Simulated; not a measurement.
## TiSe2 under a change: Se → As

Consider TiSe₂ in the CdI2 type structure (space group P-3m1, No. 164; a = 3.481 Å, c = 5.872 Å; layered, stacked along the Cartesian z axis).

Perturbation: As takes the place of Se on all its sites, then cell and atoms are relaxed.

Method: PBE-D3(BJ), PAW, cutoff 420 eV, no spin-orbit coupling. Settings: 17×17×8 k-points, 0.05 eV Fermi–Dirac smearing, for the changed cell.

| quantity | base | changed | shift |
|---|---|---|---|
| volume per atom | 20.54 Å³ | 16.84 Å³ | -3.70 Å³ |
| lattice parameter a | 3.481 Å | 3.129 Å | -0.352 Å |
| c/a ratio | 1.687 | 1.905 | +0.218 |
| space group | P-3m1 (No. 164) | P-3m1 (No. 164) | – |
| band gap | zero | zero | – |

Whether these cells are dynamically stable was not tested. As relaxed here, TiAs2 is a hypothetical phase, not in the database extracts checked. All final runs are without spin polarisation. TiAs2 has a high density of states at the Fermi level and may be magnetic at this level.
